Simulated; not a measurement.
Functionals compared on the (110) surface of tetragonal HfO2 (a metastable polymorph) in its 1x1 cell (cut with top plane 2 Hf, bottom plane 2 Hf), relaxed from an ideal cut (the real face may reconstruct), outermost plane spacing 1.27 Å in the ideal cut (one of several cuts of this face), with 2 Hf a cell over the bulk's ratio, in the program (plane waves, PAW). The structure was relaxed with PBE; the other rows are single points on it, each with its references at the same level. Cutoff 420 eV (500 eV for r2SCAN). Ionisation potential less electron affinity is the bulk band gap; PBE's edges come from a band calculation, the others move with the bulk's levels on the slab's mesh.

Slab: 32 atoms, Hf12O20, 12.7 Å thick at the start; k 5x5x1, smearing 0.025 eV, dipole-corrected; all atoms relaxed; held to the start's symmetry, so lower structures may exist; no spin, no spin-orbit, no U. These notes are the PBE run's.

```tsv
functional	ionisation potential (eV)	electron affinity (eV)	rough cost of the single point
PBE	8.78	4.11	–
LDA	8.84	4.38	around 6 core-minutes (rough)
PBEsol	[?]	[?]	around 6 core-minutes (rough)
RPBE	8.74	3.99	around 6 core-minutes (rough)
r2SCAN	9.33	4.12	around 10 core-minutes (rough)
```

What belongs in the gaps?


- PBEsol, ionisation potential (eV): 8.76
- PBEsol, electron affinity (eV): 4.21

The program is a code for electronic structure.
